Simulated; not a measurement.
Worked sum: formation energy of Al(C12Cl)4 (P31m) from the elements

Subject: the formation energy of Al(C12Cl)4 (P31m) from the elements. Reaction: Al (fcc) + 48 C (graphite) + 2 Cl2 (gas) → Al(C12Cl)4 (P31m). A negative value means that the right-hand side lies lower. The value is per atom of the solid.

Al(C12Cl)4 (P31m), 53 atoms in the cell; this is a structure built by hand that this text hasn't matched to a measured one. Conventional cell: a = 8.5320 Å, b = 8.5320 Å, c = 12.5868 Å, α = 90.00°, β = 90.00°, γ = 120.00°.

Setting: static, neutral cells (PAW) whose structures rest at the PBE+D3(BJ) level. The program runs with its default PAW set. Other levels take these structures. The lattices are those relaxed with PBE+D3(BJ), so at other levels the solids can be strained, which adds to the spread. Larger cells are relaxed from a start prepared with the learned potential CHGNet, on a coarser mesh till forces fall under 0.03 eV/Å, which some starts already meet. The r2SCAN runs included a D4 dispersion term, which is taken off here, and RPBE was run without one, so neither column holds the dispersion that helps to bind graphite's layers. The PAW files were made for PBE and serve at the other functionals too. Space groups of crystals are read within 0.01 Å.

Total energies of the cells in eV, at zero smearing width. They compare only within one column; the weights balance every element.

| cell | atoms | weight | r2SCAN | RPBE |
|---|---|---|---|---|
| Al(C12Cl)4 (P31m) | 53 | +1 | -16962.12192 | -16987.80132 |
| Al (fcc) | 1 | −1 | -540.41139 | -540.42815 |
| C (graphite) | 4 | −12 | -1006.66207 | -1008.87576 |
| Cl2 (gas) | 2 | −2 | -2167.03333 | -2166.61720 |

r2SCAN: (-16962.12192) − (-540.41139) − 12 × (-1006.66207) − 2 × (-2167.03333) = -7.699 eV; dividing by 53 atoms gives -0.15 eV/atom.

RPBE: (-16987.80132) − (-540.42815) − 12 × (-1008.87576) − 2 × (-2166.61720) = -7.630 eV; dividing by 53 atoms gives -0.14 eV/atom.

What follows from the r2SCAN value: A formula unit of Al(C12Cl)4 has 53 atoms, so it forms with -0.1453 × 53 = -7.701 eV, or -743.0 kJ/mol at 96.485 kJ/mol per eV.
